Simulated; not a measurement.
## A computed series for CaS: response to strain

The parent structure is CaS in the rock salt structure (space group Fm-3m, No. 225; a = 5.633 Å). Axes: x, y, z lie along the cube axes.

Strains are applied to the cell and any free atomic positions relax; under biaxial strain the out-of-plane vector relaxes too.

Computed with DFT with PBEsol, PAW potentials and a 420 eV plane-wave cutoff, without spin-orbit coupling.

Notes on the quantities. energy relative to the base: free energy F.

| biaxial strain, plane normal [111], relaxed out of plane (%) | energy relative to the base (meV/atom) |
|---|---|
| 0 | 0.0 |
| 0.42 | 0.3 |
| 0.83 | 1.1 |
| 1.25 | 2.5 |
| 1.67 | ? |
| 2.08 | 6.8 |
| 2.5 | 9.8 |

### Question
Fit ΔE = Aε² + Bε³ (ε in %) to the rows shown and predict the withheld row.

### Answer
Least squares on the printed values gives A = 1.62 and B = -0.020 meV/atom (largest residual 0.0 meV/atom); this predicts 4.4 meV/atom, and the run gives 4.4 meV/atom, in agreement.

Whether these cells are dynamically stable was not tested.
